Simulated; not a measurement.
The starting structures come from a database of crystals and need not be the phases stable at ambient conditions.

 Where the default PAW files enter, the runs use the earlier of the program's two default sets.

By LDA and PBEsol, the system below comes out a metal.

```
CELL_PARAMETERS angstrom
      2.79483     0.00000     0.00000
     -1.39742     3.64088     0.00000
      1.39742     0.00000     3.64088
ATOMIC_POSITIONS crystal
  Ge 0.25000 0.50000 0.50000
  Ge 0.50000 0.00000 0.00000
```

Space group of this cell: I4_1/amd. The cell is taken as given; by PBEsol its mean pressure is -0.8 GPa.

The current runs along the normal of the first two printed vectors, the (110) plane. All runs by the program, plane waves and PAW, without spin-orbit coupling; the base is PBEsol.

| run | mean pressure (GPa) | G/A, both spins (10¹⁵ S/m²) |
|---|---|---|
| base | -0.8 | 1.22 |
| all lengths scaled by 0.98 | 4.5 | 1.23 |
| all lengths scaled by 1.02 | -4.7 | ? |
| lda in place of pbesol | -2.6 | 1.23 |
| lengths across the current scaled by 0.98, ions clamped | 2.6 | 1.25 |
| lengths across the current scaled by 1.02, ions clamped | -3.5 | 1.19 |
| lengths along the current scaled by 0.97, ions clamped | 1.8 | 1.23 |
| lengths along the current scaled by 1.03, ions clamped | -2.8 | 1.24 |

Question: Some entries are withheld; supply them.

Answer: 
- all lengths scaled by 1.02, G/A, both spins (10¹⁵ S/m²): 1.20
